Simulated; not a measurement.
Cubic perovskite BaZrO3 was calculated with rVV10 (plane waves, PAW).

Settings: plane-wave cutoff 520 eV, 8×8×8 k mesh, Fermi–Dirac smearing 0.01 eV, scalar-relativistic PAW data made under PBE.

Equation-of-state points:

```csv
V (Å³/atom),E − E_lowest (meV/atom)
14.315,29.28
14.620,12.54
14.925,3.02
15.229,0.00
15.534,2.81
15.838,10.84
16.143,23.58
```

Question: Estimate the bulk modulus and its pressure derivative from these points.

Answer: V0 = 15.229 Å³/atom, B0 = 153 GPa, B′ = 4.4 (fit to the energies at full precision).

Measured, for comparison: bulk modulus 189 GPa (temperature not stated, no zero-point or thermal correction; as tabulated in Sepliarsky et al. (2023), arXiv:2212.03924); equilibrium volume per atom 14.72 Å³/atom (temperature not stated, no zero-point or thermal correction; as tabulated in Evaestov et al. (2010), arXiv:1010.1170). Computed (rounded) less measured: bulk modulus -19 %, equilibrium volume per atom +3.5 %. Measured bulk moduli of BaZrO3 scatter widely between experiments, and this one is on the high side, so the difference in bulk modulus is no clean measure of the functional's miss.

Spin–orbit coupling is not included.

The computed numbers hold no vibrational or temperature effects.

Computing time: about 90 core-seconds (a rough figure).
